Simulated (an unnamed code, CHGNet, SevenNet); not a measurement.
# Volume per atom of AgSbTe2 (R-3m, No. 166; start mp-12360) at several levels of theory

No measured value is used here.

```tsv
level (code)	value (Å³/atom)
CHGNet 0.3.0 (CHGNet)	28.65
CHGNet-r²SCAN (CHGNet)	28.45
SevenNet-l3i5 (SevenNet)	…
LDA (unnamed code)	26.21
PBE (unnamed code)	28.64
PBEsol (unnamed code)	…
PBE-D3(BJ) (unnamed code)	27.17
```

What belongs in the gaps?


- SevenNet-l3i5 (SevenNet), value (Å³/atom): 28.73
- PBEsol (unnamed code), value (Å³/atom): 26.94

CHGNet 0.3.0, CHGNet-r²SCAN, SevenNet-l3i5, LDA, PBE, PBEsol, PBE-D3(BJ): the relaxation could not lower the start's symmetry, so the cell can be a saddle point above a distorted one. The unnamed code's density-functional and Hartree–Fock values are scalar-relativistic unless marked +SOC, with PAW data made under PBE.

Machine-learned potentials (CHGNet 0.3.0, CHGNet-r²SCAN, SevenNet-l3i5) are trained on DFT data, which may include these solids.

A start named mp-… is a Materials Project structure, which can be a computed phase never made.
